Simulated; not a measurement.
Step 1 of the relaxation of H interstitial in orthorhombic SnSe, charge +1: positions (Å) and forces (eV/Å). Method: PBE-D3(BJ), PAW (plane waves to 420 eV). 2×2×2 shifted k-points, no spin polarisation. The relaxation began from host sites, with small random moves. Other starts of this defect can end lower.

```
73
Lattice="11.5039 0.0000 0.0000 0.0000 12.5129 0.0000 0.0000 0.0000 13.1432" Properties=species:S:1:pos:R:3:forces:R:3 pbc="T T T"
Sn     1.3635     1.0429     0.4254    0.0101    0.0151   -0.0291
Sn     4.4012     3.1354     2.6091   -0.0667   -0.0699    0.0536
Sn     7.1022     1.0431     1.7094   -0.3072   -0.2538    0.1782
Sn    10.1911     3.1701     3.9653    0.0735   -0.2521    0.2591
Se     1.6432     3.1368     2.2995    0.0117   -0.0460    0.0153
Se     4.1049     1.0427     0.1183    0.0746    0.0475   -0.0264
Se     7.4233     3.1701     4.3012   -0.0584   -0.1841   -0.3441
Se     9.8277     1.0155     2.0386    0.1421    0.2939    0.0505
Sn     1.3470     1.0404     4.8001    0.0952   -0.0088    0.0350
Sn     4.3913     3.1241     6.9990   -0.0289    0.0002    0.0025
Sn     7.1031     1.0431     6.1424    0.0758   -0.0926    0.0436
Sn    10.1401     3.1255     8.3389    0.0288   -0.0057    0.0481
Se     1.6335     3.1277     6.6789    0.0204    0.0019   -0.0074
Se     4.1135     1.0359     4.4873   -0.0062    0.0646   -0.0303
Se     7.3944     3.1320     8.6429   -0.0416   -0.0067    0.0208
Se     9.8627     1.0351     6.4652   -0.0424    0.0543   -0.0777
Sn     1.3477     1.0391     9.1807    0.0601    0.0179    0.0290
Sn     4.4043     3.1277    11.3696   -0.1334   -0.0018    0.0071
Sn     7.1125     1.0420    10.5239    0.0209   -0.0205   -0.0738
Sn    10.1544     3.1006    12.7748    0.2858    0.0656   -0.3894
Se     1.6490     3.1233    11.0618    0.0445    0.0218    0.0068
Se     4.1187     1.0413     8.8759   -0.0238    0.0358    0.0332
Se     7.4338     3.1177    12.9888   -0.2016    0.0896    0.3181
Se     9.8627     1.0454    10.8330    0.0456    0.0339    0.1532
Sn     1.3530     5.2175     0.4291    0.0781    0.0242   -0.0469
Sn     4.3928     7.2911     2.6132   -0.0176    0.0908   -0.0060
Sn     7.1108     5.1655     1.8048   -0.1392    0.3611   -0.1287
Sn    10.1435     7.3060     3.9566    0.0348    0.1368    0.1581
Se     1.6438     7.3070     2.3056   -0.0070   -0.0042   -0.0113
Se     4.1175     5.2158     0.1159   -0.0106   -0.0356   -0.0146
Se     7.3985     7.3067     4.2712   -0.0486   -0.0992   -0.0740
Se     9.8705     5.1801     2.1285   -0.0298    0.1144   -0.3476
Sn     1.3610     5.2207     4.8015    0.0241    0.0097    0.0392
Sn     4.4017     7.2944     6.9873   -0.0709    0.0589    0.0437
Sn     7.1109     5.2214     6.1472    0.0408    0.1371    0.1133
Sn    10.1419     7.2939     8.3441    0.1048    0.0052    0.0519
Se     1.6342     7.2975     6.6780    0.0477    0.0156   -0.0177
Se     4.1035     5.2195     4.4908    0.0529   -0.0372    0.0138
Se     7.4016     7.3028     8.6488   -0.1020   -0.0634   -0.0039
Se     9.8611     5.2049     6.4588   -0.0136   -0.0140   -0.0871
Sn     1.3644     5.2138     9.1824   -0.0510   -0.0117    0.0242
Sn     4.3955     7.2957    11.3822   -0.0002    0.0336   -0.0179
Sn     7.0998     5.2183    10.5329    0.0992    0.0403   -0.0579
Sn    10.1553     7.2934    12.7229   -0.0844    0.0178   -0.1045
Se     1.6418     7.3062    11.0581   -0.0185   -0.0372    0.0315
Se     4.1119     5.2203     8.8790    0.0597   -0.0554   -0.0018
Se     7.3951     7.3080    13.0335    0.0316   -0.1399    0.1388
Se     9.8575     5.2062    10.8402    0.0097   -0.0668    0.1257
Sn     1.3543     9.3930     0.4180    0.0510   -0.0274   -0.0039
Sn     4.3982    11.4715     2.6031   -0.0163   -0.0302    0.0436
Sn     7.1067     9.3915     1.7750    0.0177   -0.0604   -0.0245
Sn    10.1497    11.4630     3.9543   -0.0360   -0.0926    0.1120
Se     1.6445    11.4742     2.2940   -0.0023   -0.0141    0.0246
Se     4.1182     9.3807     0.1128   -0.0531    0.0108    0.0261
Se     7.3997    11.4767     4.2711   -0.0252    0.0214   -0.0324
Se     9.8697     9.3797     2.0795   -0.0230    0.0110    0.0140
Sn     1.3595     9.3903     4.7966    0.0319   -0.0056    0.0322
Sn     4.3937    11.4626     6.9970    0.0192   -0.0019   -0.0049
Sn     7.1094     9.3781     6.1561   -0.0255    0.0747   -0.0047
Sn    10.1538    11.4770     8.3431    0.0201   -0.0304    0.0102
Se     1.6470    11.4763     6.6864   -0.0398   -0.0110   -0.0440
Se     4.1105     9.3919     4.4974   -0.0169   -0.0253   -0.0472
Se     7.3968    11.4702     8.6595   -0.0245    0.0624   -0.0694
Se     9.8565     9.3791     6.4648    0.0289    0.0339   -0.0306
Sn     1.3496     9.3879     9.1775    0.0274   -0.0163    0.0227
Sn     4.3989    11.4694    11.3826   -0.0066   -0.0354   -0.0282
Sn     7.1013     9.3839    10.5247   -0.0075   -0.0228    0.0712
Sn    10.1495    11.4713    12.7307   -0.0412    0.0035   -0.0897
Se     1.6458    11.4622    11.0626   -0.0272    0.0556    0.0233
Se     4.1060     9.3904     8.8786    0.0099   -0.0475   -0.0541
Se     7.3856    11.4667    13.0340    0.0302   -0.0175   -0.0783
Se     9.8652     9.3917    10.8463    0.0083   -0.0538    0.0322
H      8.5371     3.0839     2.0640    0.0313   -0.0616    0.0035
```

The cell's energy here lies 1.17 eV above the relaxed end, reached after 25 steps.
